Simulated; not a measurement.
SiH4 on the (0001) surface of alpha quartz (every outer O closed by H; a constructed slab, bottom: O), one in a cell of 22 Å², energies for each. Energies are against SiH4(g), without zero-point or thermal terms; each row is named by its start (#2, #3: further inequivalent places of a kind).

Host crystal: alpha quartz, with a band gap (PBE, scalar-relativistic without spin-orbit coupling).

The numbers are results of PBE with D3(BJ) dispersion (plane waves to 420 eV, PAW), not measurements.

Set-up: 26 atoms, 9.4 Å thick at the start with caps and adatoms under the adsorbate (thin: gaps and levels are the slab's own); mesh 5x5x1; 0.01 eV smearing; dipole correction on; 10 atoms held, the rest relaxed; each run with such symmetry as its start has; no spin, no spin-orbit, no U.

A negative adsorption energy means that the adsorbate is more stable on the surface than in its reference. Starts that drift may end in the same place. Heights count from the host atoms within 0.3 Å of the top one.

```
starting site  E_ads (eV)  height (Å)  nearest host atom (Å)                     bonded to  change of the vacuum step (eV)  lateral drift (Å)
-------------  ----------  ----------  ---------------------  ----------------------------  ------------------------------  -----------------
top H               -0.22        3.29                 H 3.24  none within bonding distance                            0.13                0.3
top O               -0.22        3.30                 O 3.25  none within bonding distance                            0.20                0.1
top H #2            -0.23        3.16                 H 3.30  none within bonding distance                            0.13                0.7
```
